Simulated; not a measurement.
**GaN, response to strain**

Consider GaN in the wurtzite structure (space group P6_3mc, No. 186).

```
CELL_PARAMETERS angstrom
      3.18258     0.00000     0.00000
     -1.59129     2.75619     0.00000
      0.00000     0.00000     5.18543
ATOMIC_POSITIONS crystal
  Ga 0.33333 0.66667 0.00019
  Ga 0.66667 0.33333 0.50019
  N  0.33333 0.66667 0.37681
  N  0.66667 0.33333 0.87681
```

Cartesian axes are those of the cell as printed.

Strains are applied to the cell and any free atomic positions relax.

Level of theory: PBEsol/PAW, without spin-orbit coupling.

Notes on the quantities. energy relative to the base: free energy F.

| change | volume per atom | electron mass | band gap | energy relative to the base |
|---|---|---|---|---|
| base | 11.37 Å³ | 0.16 mₑ along c, 0.17 mₑ across (at Γ) | 1.88 eV | 0 meV/atom |
| uniaxial strain ε_xx = −3.00 % | 11.03 Å³ | 0.16 mₑ along z, 0.19 mₑ across (at Γ) | 1.90 eV | +11 meV/atom |
| uniaxial strain ε_xx = −2.40 % | 11.10 Å³ | 0.16 mₑ along z, 0.18 mₑ across (at Γ) | 1.90 eV | +7.3 meV/atom |
| uniaxial strain ε_xx = −1.80 % | 11.17 Å³ | 0.16 mₑ along z, 0.18 mₑ across (at Γ) | 1.90 eV | +4.1 meV/atom |
| uniaxial strain ε_xx = −1.20 % | 11.23 Å³ | 0.16 mₑ along z, 0.18 mₑ across (at Γ) | 1.89 eV | +1.8 meV/atom |
| uniaxial strain ε_xx = −0.60 % | 11.30 Å³ | 0.16 mₑ along z, 0.18 mₑ across (at Γ) | 1.89 eV | +0.4 meV/atom |

Effective masses come from finite differences of ±0.01 Å⁻¹. No phonon test of stability was made.
